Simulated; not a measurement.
# Several settings converged on the (111) slab of AuAl2 (cut from a parent of space group no. 225; 9 atoms in the cell)

```yaml
crystal:
  lattice:
    - [4.26385, 0.00000, 0.00000]
    - [2.13193, 3.69261, 0.00000]
    - [0.00000, 0.00000, 22.70361]
  atoms:
    - { symbol: Al, position: [0.66667, 0.66667, 0.30832] }
    - { symbol: Al, position: [0.33333, 0.33333, 0.38499] }
    - { symbol: Al, position: [0.00000, 0.00000, 0.46166] }
    - { symbol: Al, position: [0.66667, 0.66667, 0.53833] }
    - { symbol: Al, position: [0.33333, 0.33333, 0.61501] }
    - { symbol: Al, position: [0.00000, 0.00000, 0.69168] }
    - { symbol: Au, position: [0.00000, 0.00000, 0.34666] }
    - { symbol: Au, position: [0.33333, 0.33333, 0.50000] }
    - { symbol: Au, position: [0.66667, 0.66667, 0.65334] }
```

Base method: PBE (plane waves, PAW).

Base settings: basis.ecutwfc = 420 eV; kpoints.mp_grid.grid = 8 8 1; hamiltonian.xc = pbe; hamiltonian.pseudopotentials = {kind: paw} (the program's default PAW files); scf.occupations.method = fermi_dirac; scf.occupations.width = 0.1 eV.

The count of work is k-points × plane waves × bands × iterations; it is no time. 

**The vacuum**

The mesh stays at the base's, so the ladder's end is converged at best in this setting alone.

Only quantities that move along the ladder and can be compared are tabulated.

| vacuum between outermost atoms (Å) | free energy less the last step's (meV/atom) | largest difference of a force vector from the last step's (eV/Å) | count of work / last |
|---|---|---|---|
| 3.0 | -96.10 | 0.427 | 0.27 |
| 4.0 | -25.63 | 0.125 | 0.29 |
| 5.0 | -4.90 | 0.048 | 0.31 |
| 6.0 | -0.59 | 0.026 | 0.38 |
| 7.0 | 0.11 | 0.013 | 0.41 |
| 8.0 | 0.13 | 0.005 | 0.43 |
| 10.0 | 0.03 | 0.001 | 0.48 |
| 12.0 | 0.00 | 0.000 | 0.54 |
| 14.0 | 0.00 | 0.000 | 0.59 |
| 17.0 | 0.00 | 0.000 | 0.67 |
| 20.0 | 0.00 | 0.000 | 0.74 |
| 25.0 | 0.00 | 0.000 | 0.87 |
| 30.0 | 0.00 | 0.000 | 1.0 |

Smallest vacuum between outermost atoms (Å) that holds the free energy within 1 meV/atom of the last step, with all finer ones: 6.0, at 0.38 of the last step's count of work; the step before is off by 4.9 meV/atom.

Smallest vacuum between outermost atoms (Å) that holds the forces within 0.01 eV/Å of the last step, with all finer ones: 8.0, at 0.43 of the last step's count of work; the step before is off by 0.013 eV/Å.

**The plane-wave cutoff**

The mesh stays at the base's, so the ladder's end is converged at best in this setting alone.

Only quantities that move along the ladder and can be compared are tabulated.

| basis.ecutwfc | free energy less the last step's (meV/atom) | largest difference of a force vector from the last step's (eV/Å) | count of work / last |
|---|---|---|---|
| 210 eV | 2373.56 | 0.105 | 0.14 |
| 250 eV | 539.23 | 0.114 | 0.17 |
| 295 eV | 79.68 | 0.045 | 0.21 |
| 355 eV | 6.09 | 0.005 | 0.28 |
| 420 eV | 1.00 | 0.001 | 0.35 |
| 505 eV | 0.23 | 0.000 | 0.47 |
| 630 eV | 0.09 | 0.000 | 0.65 |
| 840 eV | 0.00 | 0.000 | 1.0 |

Coarsest basis.ecutwfc that holds the forces within 0.02 eV/Å of the last step, with all finer ones: 355 eV, at 0.28 of the last step's count of work; the step before is off by 0.045 eV/Å.

Coarsest basis.ecutwfc that holds the free energy within 2 meV/atom of the last step, with all finer ones: 420 eV, at 0.35 of the last step's count of work; the step before is off by 6.1 meV/atom.

**The depth of the relaxed slab**

On the (111) slab of AuAl2 (cut from a parent of space group no. 225; 3 atoms in the cell), and deeper slabs.

In this ladder: relax = atoms; relax.f_tol = 0.02 eV/Å.

Surface energy = (E_slab − N e_bulk)/2A, with e_bulk from the bulk crystal on its finest mesh (220 k-points); errors per atom of slab and bulk, whose meshes differ, grow with N.

The mesh stays at the base's, so the ladder's end is converged at best in this setting alone.

Only quantities that move along the ladder and can be compared are tabulated.

| atoms | surface energy (J/m²) | relaxation steps |
|---|---|---|
| 3 | 0.857 | 4 |
| 6 | 1.003 | 4 |
| 12 | 1.020 | 3 |
| 15 | 1.018 | 3 |

Smallest size that holds the surface energy within 0.05 J/m² of the last step, with all finer ones: 6; the step before is off by 0.16 J/m².

On the base run: the starting cell has typed, rounded lattice constants, without a prior relaxation at this level. The slab is cut from that crystal, and its faces are unrelaxed. Its lattice was rescaled by up to half a per cent.

Keys are those of the program.
